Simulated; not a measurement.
What pressure 18 GPa does to TaS2

The parent structure is TaS2 in the CdI2 type structure (space group P-3m1, No. 164; a = 3.366 Å, c = 5.954 Å; layered, stacked along the Cartesian z axis).

It is then changed as follows: a hydrostatic pressure of 18 GPa.

Level of theory: r2SCAN+rVV10 (PAW; 500 eV plane waves; no spin-orbit coupling). k-mesh 16×16×8 (Γ-centred); smearing 0.05 eV (Fermi–Dirac).

- Density: 8.58 g/cm³ (base 6.96 g/cm³)
- c/a ratio: 1.655 (base 1.769)
- Shortest interatomic distance: 2.412 Å (base 2.467 Å)
- Enthalpy H = E + PV relative to the base's energy: +1.93 eV/atom
- Band gap: zero (base zero)

Cost of the whole job for the changed cell (relaxation, final SCF and bands): around 2.5 core-minutes (rough).

Load acts through the strain it causes; cell and atoms are relaxed under it. Stability against distortions was not tested. No other phases were tried under pressure. The final runs are not spin-polarised. An odd electron count without spin: TaS2.
